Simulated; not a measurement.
PbS: element substitutions

Take PbS in the rock salt structure (space group Fm-3m, No. 225) as the base.

```
PbS
1.0
    0.00000     2.95132     2.95132
    2.95132     0.00000     2.95132
    2.95132     2.95132     0.00000
S Pb
1 1
Direct
  0.00000   0.00000   0.00000
  0.50000   0.50000   0.50000
```

Each row replaces one element on all its sites; cell and atoms are relaxed.

All numbers come from an electronic-structure code, PBEsol, PAW, cutoff 420 eV, spin-orbit coupling left out.

```tsv
case	band gap	lattice parameter a
base	0.19 eV	5.903 Å
Pb → C	zero	…
S → Se	…	…
Pb → Tl	zero	5.726 Å
```

Problem. What belongs in the blanks?

Solution. 
- Pb → C, lattice parameter a: 4.198 Å
- S → Se, band gap: 0.17 eV
- S → Se, lattice parameter a: 6.102 Å

Spin-orbit coupling, missing from the scalar runs, can matter with Pb. Stability against distortions was not tested. As relaxed here, CS and TlS are hypothetical phases, not in the database extracts checked. The final runs are not spin-polarised. An odd electron count without spin: TlS. A zero or small gap of PbS and PbSe can be the functional's error rather than a property of the material.
